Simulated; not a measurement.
## ZnAu under a change: tensor shear ε_xy = +1.43 %

Consider ZnAu in the CsCl type structure (space group Pm-3m, No. 221; a = 3.187 Å; relaxed with 0.1 eV smearing). Axes: x, y, z lie along the cube axes.

It is then changed as follows: a pure shear with ε_xy = ε_yx = 0.0143, atoms relaxed at fixed cell.

Calculations: PBE, PAW, 420 eV (no SOC). Γ-centred 18×18×18 mesh, Fermi–Dirac width 0.1 eV.

- Shortest interatomic distance: 2.734 Å (base 2.760 Å)
- Energy relative to the base (free energy F): +1.9 meV/atom
- Pressure (mean of the normal stresses, compression positive): 0.1 GPa (base 0.0 GPa)
- Band gap: zero (base zero)
- Stress (xx, yy, zz, yz, xz, xy; compression positive): (0.1, 0.1, 0.1, 0.0, 0.0, -1.3) GPa

Final structure:

```xyz
2
Lattice="3.1868 0.0456 0.0000 0.0456 3.1868 0.0000 0.0000 0.0000 3.1868" Properties=species:S:1:pos:R:3 pbc="T T T"
Zn     1.6162     1.6162     1.5934
Au     0.0000     0.0000     0.0000
```

The cells carry an imposed strain or load. No phonon test of stability was made.
